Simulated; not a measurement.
Cubic perovskite CsPbF3, treated with PBE0 (plane waves, PAW).

Numerical settings: plane-wave cutoff 460 eV, 6×6×6 k mesh, Fermi–Dirac smearing 0.01 eV, scalar-relativistic PAW data made under PBE.

Equation-of-state points:

```csv
V (Å³/atom),E − E_lowest (meV/atom),P (GPa)
21.872,8.36,2.450
22.447,1.96,1.144
23.146,0.00,-0.207
23.598,1.67,-0.963
24.174,6.69,-1.809
```

Estimate the bulk modulus from the pressures at 22.447 and 23.146 Å³/atom, and compare it with a fit to all energies.

B = −V dP/dV. Between V = 22.447 and 23.146 Å³/atom, dP/dV = (-0.207 − (1.144))/(23.146 − 22.447) = -1.93 GPa per Å³/atom; at the midpoint 22.797 Å³/atom this gives B ≈ 44.1 GPa. The third-order Birch–Murnaghan fit gives V0 = 23.031 Å³/atom, B0 = 41.9 GPa, B′ = 4.8, which lies 5 % below that estimate.

Note: the relaxation could not lower the start's symmetry, so the cell can be a saddle point above a distorted one.

Spin–orbit coupling is not included; it can shift volumes and moduli of such heavy elements.

The computed numbers hold no vibrational or temperature effects.

Computing time: very roughly 30 core-minutes.
